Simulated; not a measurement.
# A computed series for PbSe: response to strain

Consider PbSe in the rock salt structure (space group Fm-3m, No. 225; a = 6.102 Å). Axes: x, y, z lie along the cube axes.

Strains are applied to the cell and any free atomic positions relax; under biaxial strain the out-of-plane vector relaxes too.

All numbers come from plane-wave PAW DFT at the PBEsol level (unnamed code 420 eV), without spin-orbit coupling.

**Question.** Only one of these keeps a band gap. Which?
(A) biaxial strain −2.08 %, plane normal [111], relaxed out of plane
(B) biaxial strain +1.67 %, plane normal [111], relaxed out of plane
(C) biaxial strain +2.50 %, plane normal [111], relaxed out of plane
(D) biaxial strain +0.83 %, plane normal [111], relaxed out of plane
(E) biaxial strain −1.67 %, plane normal [111], relaxed out of plane

**Answer.** D, biaxial strain +0.83 %, plane normal [111], relaxed out of plane. Computed: biaxial strain −1.67 %, plane normal [111], relaxed out of plane: zero; biaxial strain +2.50 %, plane normal [111], relaxed out of plane: zero; biaxial strain −2.08 %, plane normal [111], relaxed out of plane: zero; biaxial strain +1.67 %, plane normal [111], relaxed out of plane: zero; biaxial strain +0.83 %, plane normal [111], relaxed out of plane: 0.09 eV

A case with no gap was solved on a k-mesh chosen for an insulator, which is coarse for it. Spin-orbit coupling, missing from the scalar runs, can matter with Pb. Whether these cells are dynamically stable was not tested. All final runs are without spin polarisation. A zero or small gap of PbSe can be the functional's error rather than a property of the material.
